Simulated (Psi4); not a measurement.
Psi4 1.11, TPSS/def2-svpd: CC(O)=[OH+], charge +1, multiplicity 1, 9 atoms. The geometry is a generated start, not checked to be a minimum at this level.

| Quantity | Value |
|---|---|
| task | energy |
| method | tpss |
| basis | def2-svpd |
| memory | 3 GB |
| maxiter | 100 |
| keys of the molecule block | symmetry c1 |
| scf_type | df (default) |
| guess | auto, which took SAD (default) |
| scf_initial_accelerator | adiis (default) |
| e_convergence | 1e-06 (default) |
| d_convergence | 1e-06 (default) |
| dft_radial_points | 75 (default) |
| dft_spherical_points | 302 (default) |
| basis functions | 126 |
| grid points | 194948 |

```xyz
9

C     -1.0351     0.0719    -0.0214
C      0.4192    -0.0918    -0.1022
O      0.9183    -0.5186    -1.1847
O      1.2187     0.1927     0.8632
H     -1.2883     1.1272    -0.1714
H     -1.5298    -0.4930    -0.8102
H     -1.4286    -0.2147     0.9542
H      1.8953    -0.5998    -1.2220
H      0.8303     0.5260     1.6947
```

Charge 1 and multiplicity 1 are set for this test and not shown to be the ground state.

One run each on 2 threads. Values of diis_max_vecs tried: 3, 6, 10 (default), 20.

Task: Predict the course of the SCF iterations along this series.

Result: Fewest SCF iterations, within one of each other: 6 with 9, 10 (default) with 9, 20 with 9. The count rises to 19 at 3. All converge to one solution.

```tsv
diis_max_vecs	SCF iterations	end
3	19	same solution
6	9	same solution
10 (default)	9	same solution
20	9	same solution
```
